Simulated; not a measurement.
TeO2 (P2₁2₁2₁, No. 19), treated with LDA (plane waves, PAW).

Numerical settings: plane-wave cutoff 500 eV, 8×6×4 k mesh (along the axes of the cell as run), gaussian smearing 0.02 eV, scalar-relativistic PAW data made under PBE.

Cell (relaxed at this level):

```
O2Te
1.0
    4.11964     0.00000     0.00000
    0.00000     4.89103     0.00000
    0.00000     0.00000     8.31661
Te O
4 8
Direct
  0.16690   0.97883   0.10083
  0.66690   0.52117   0.89917
  0.83310   0.47883   0.39917
  0.33310   0.02117   0.60083
  0.20038   0.77900   0.29037
  0.70038   0.72100   0.70963
  0.79962   0.27900   0.20963
  0.29962   0.22100   0.79037
  0.72897   0.85546   0.04275
  0.22897   0.64454   0.95725
  0.27103   0.35546   0.45725
  0.77103   0.14454   0.54275
```

Q: Predict the band gap.

A: 
- band gap = 2.98 eV (on the SCF k mesh)

Note: the volume lies 8 % below that of the published cell.

Spin–orbit coupling is not included.

The computed numbers hold no vibrational or temperature effects.

Cost on a shared machine: very roughly 21 core-minutes.
